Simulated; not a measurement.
A self-consistent single point of Hf2Ga (Fmm2, 6 atoms in the cell) with the unnamed code.

Level of theory: LDA (PW92), default PAW files made with PBE (plane waves; the unnamed code).

```yaml
crystal:
  lattice:
    - [-3.34916, 3.34916, 2.62829]
    - [3.34916, -3.34916, 2.62829]
    - [3.34916, 3.34916, -2.62829]
  atoms:
    - { symbol: Hf, position: [0.65882, 0.15882, 0.81764] }
    - { symbol: Hf, position: [0.34646, 0.84646, 0.19292] }
    - { symbol: Hf, position: [0.15354, 0.34646, 0.50000] }
    - { symbol: Hf, position: [0.84646, 0.65354, 0.50000] }
    - { symbol: Ga, position: [0.25000, 0.25000, 0.00000] }
    - { symbol: Ga, position: [0.75000, 0.75000, 0.00000] }
```

Reference input (self-consistent single point, DFT, LDA (PW92), plane waves, default PAW files made with PBE): basis.ecutwfc = 420 eV; kpoints.mp_grid.grid = 6 6 6; hamiltonian.xc = lda; hamiltonian.pseudopotentials = {kind: paw} (the program's default PAW files); scf.occupations.method = fermi_dirac; scf.occupations.width = 0.1 eV. This run's input differs from it in these lines:

Unnamed-code input:
```diff
@@ -16,3 +16,3 @@
 kpoints:
-  mp_grid: { grid: [6, 6, 6] }
+  mp_grid: { grid: [10, 10, 10] }
 hamiltonian:
@@ -21,3 +21,3 @@
 scf:
-  occupations: { method: fermi_dirac, width: 0.1 }
+  occupations: { method: methfessel_paxton, width: 0.1 }
 output:
```

The program printed (abridged):

```
SCF iter   1: F=—  HF=-69323.878489 eV  |F-HF|=—  |Δ(HF+E_count)|=         —  Δρ=6.53e-3  dr2=4.24e-2  ethr=1.77e-3  ⟨swp⟩=5.1  Hψ=39838  notcnv=0  defer=306
all-band conjugate gradients solve this SCF's bands
preconditioner: auto → Kerker (q_TF=auto, 2.773 Å⁻¹)
SCF iter   2: F=—  HF=-69323.872363 eV  |F-HF|=—  |Δ(HF+E_count)|=   6.13e-3  S|Δr|=    0.00e0  Δρ=3.94e-3  dr2=2.00e-2  ethr=3.26e-5  ⟨swp⟩=2.3  Hψ=18669  notcnv=0  defer=331
   [... lines left out ...]
SCF iter   6: F=—  HF=-69323.867090 eV  |F-HF|=—  |Δ(HF+E_count)|=   3.17e-6  S|Δr|=    0.00e0  Δρ=8.14e-5  dr2=4.87e-6  ethr=1.42e-8  ⟨swp⟩=2.1  Hψ=23270  notcnv=0  defer=331
SCF iter   7: F=—  HF=-69323.867089 eV  |F-HF|=—  |Δ(HF+E_count)|=   8.46e-7  S|Δr|=    0.00e0  Δρ=2.12e-5  dr2=4.49e-7  ethr=3.75e-9  ⟨swp⟩=2.0  Hψ=20572  notcnv=0  defer=331
SCF iter   8: F=-69323.867089 eV  HF=-69323.867089 eV  |F-HF|=1.11e-7  |Δ(HF+E_count)|=   1.14e-7  S|Δr|=    0.00e0  Δρ=6.88e-6  dr2=6.94e-8  ethr=7.69e-11  ⟨swp⟩=11.0  Hψ=72695  notcnv=0
SCF 1 converged in 8 iterations: F = -69323.867089 eV  dr2 = 6.94e-8
Stability not checked (fill_not_monotonic)
Free energy (F): -69323.867089 eV
Internal energy: -69323.866811 eV  (E = F + TS)
E sigma→0 (E₀):  -69323.867020 eV
Entropy (-TS):   -0.000278 eV (-0.046 meV/atom)
Fermi energy:    17.349020 eV
--- Forces (eV/Å), atoms counted from 1 ---
  atom   1  Hf    -0.19373868    -0.19373868     0.00000000
  atom   2  Hf     0.12846776     0.12846776     0.00000000
  atom   3  Hf     0.03523058    -0.00614291     0.00000000
  atom   4  Hf    -0.00614291     0.03523058     0.00000000
  atom   5  Ga     0.01808760     0.01808760     0.00000000
  atom   6  Ga     0.01808760     0.01808760    -0.00000000
--- Stress (GPa, compression-positive) ---
       -7.781258      -0.358925       0.000000
       -0.358925      -7.781258       0.000000
        0.000000       0.000000      -6.193498
  P = ⅓ Tr σ = -7.2520 GPa (-72.520 kbar)
  The stress holds the Pulay correction. Without it, at fixed plane waves, as pw.x and ABINIT print it: P = -7.2804 GPa
```

The run converged in 8 iterations. Against the reference run the free energy rises by 16.1 meV/atom, the pressure goes from -7.09 to -7.25 GPa and the largest force goes from 0.258 to 0.274 eV/Å. Nearly all of the rise in free energy comes from the change of smearing scheme, whose entropy terms differ, and not from the denser mesh: extrapolated to zero smearing, the energies are -69323.869 eV (reference) and -69323.867 eV (this run) per cell.

The starting cell comes from a database of computed structures (which also holds hypothetical and non-ambient phases and stackings), without a prior relaxation at this level. Its lattice was rescaled by up to half a per cent. One atom was moved a little off its site on purpose, which lowers the symmetry to Fmm2; the undistorted crystal has a higher one. With a pressure of about -7 GPa the cell is away from its equilibrium volume at this level. The unnamed code's pressure includes its estimate of the finite-basis (Pulay) stress.

Cost on one core of a shared machine: roughly 3 min.
